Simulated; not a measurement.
Partial pair distribution functions of a relaxed model of amorphous Si$_{45}$O$_{18}$N$_{48}$, broadened by 0.06 Å; density 2.50 g/cm³. Computed with PBE, scalar-relativistic without spin-orbit coupling (plane waves to 420 eV, PAW).

A CHGNet melt-quench gave the starting glass, which DFT then relaxed. O and N atoms were pushed apart under 1.9 Å during the dynamics, to hinder bonds among them. The hot cell started wider than the set density and was brought back towards it in steps. It is the lowest in DFT energy of 4 quenches. It is a model cell: composition and starting density were chosen by hand, and all elements were melted together. No dispersion term was used. A short ab initio anneal came between quench and relaxation. Its density started from a set value of 2.46 and ended at 2.50 g/cm³. The quench (nominally 150 K/ps over its main leg) was far faster than any real one, so the model tends to hold more defects than a real film. A cell of this size samples the disorder only roughly. Volume and shape were free in the relaxation.

| r (Å) | g Si-N | g Si-O | g Si-Si | g O-O |
|---|---|---|---|---|
| 1.40 | 0.00 | 0.01 | 0.00 | 0.00 |
| 1.50 | 0.20 | 1.02 | 0.00 | 0.00 |
| 1.60 | 2.49 | 8.62 | 0.00 | 0.00 |
| 1.70 | 10.73 | 8.23 | 0.00 | 0.00 |
| 1.80 | 9.59 | 1.20 | 0.00 | 0.00 |
| 1.90 | 2.07 | 0.05 | 0.00 | 0.00 |
| 2.00 | 0.22 | 0.00 | 0.00 | 0.00 |
| 2.10 | 0.02 | 0.00 | 0.00 | 0.00 |
| 2.20 | 0.00 | 0.00 | 0.00 | 0.00 |
| 2.30 | 0.00 | 0.00 | 0.19 | 0.03 |
| 2.40 | 0.00 | 0.00 | 1.14 | 0.59 |
| 2.50 | 0.00 | 0.00 | 1.24 | 1.42 |
| 2.60 | 0.04 | 0.00 | 0.68 | 1.44 |
| 2.70 | 0.05 | 0.10 | 0.47 | 1.62 |
| 2.80 | 0.06 | 0.24 | 1.23 | 2.55 |
| 2.90 | 0.10 | 0.14 | 2.21 | 1.28 |
| 3.00 | 0.36 | 0.29 | 2.80 | 0.75 |
| 3.10 | 0.47 | 0.31 | 3.89 | 0.15 |
| 3.20 | 0.70 | 0.50 | 2.85 | 0.39 |
| 3.30 | 0.99 | 0.66 | 1.01 | 0.26 |
| 3.40 | 1.17 | 0.94 | 0.54 | 0.02 |
| 3.50 | 1.42 | 1.09 | 0.43 | 0.35 |
| 3.60 | 1.37 | 1.39 | 0.21 | 1.65 |
| 3.70 | 1.34 | 1.79 | 0.24 | 1.58 |
| 3.80 | 1.38 | 1.88 | 0.37 | 0.85 |
| 3.90 | 1.20 | 1.71 | 0.42 | 0.79 |
| 4.00 | 1.06 | 1.62 | 0.49 | 0.67 |
| 4.10 | 1.35 | 1.64 | 0.57 | 0.73 |
| 4.20 | 1.49 | 1.45 | 0.48 | 1.16 |
| 4.30 | 1.60 | 1.59 | 0.57 | 1.60 |
| 4.40 | 1.64 | 1.13 | 0.93 | 0.87 |
| 4.50 | 1.38 | 0.67 | 1.12 | 0.63 |
| 4.60 | 0.91 | 0.60 | 1.01 | 1.16 |
| 4.70 | 0.78 | 0.73 | 0.95 | 0.80 |
| 4.80 | 0.65 | 0.68 | 1.00 | 0.75 |
| 4.90 | 0.46 | 0.69 | 1.25 | 1.16 |
| 5.00 | 0.41 | 0.73 | 1.42 | 1.30 |
| 5.10 | 0.56 | 0.86 | 1.35 | 1.26 |
| 5.20 | 0.75 | 0.90 | 1.38 | 1.62 |
| 5.30 | 0.75 | 0.63 | 1.30 | 1.97 |
| 5.40 | 0.79 | 0.69 | 1.29 | 1.58 |
| 5.50 | 0.86 | 0.83 | 1.24 | 1.66 |

Within 2.10 Å each Si has 3.16 N neighbours on average.
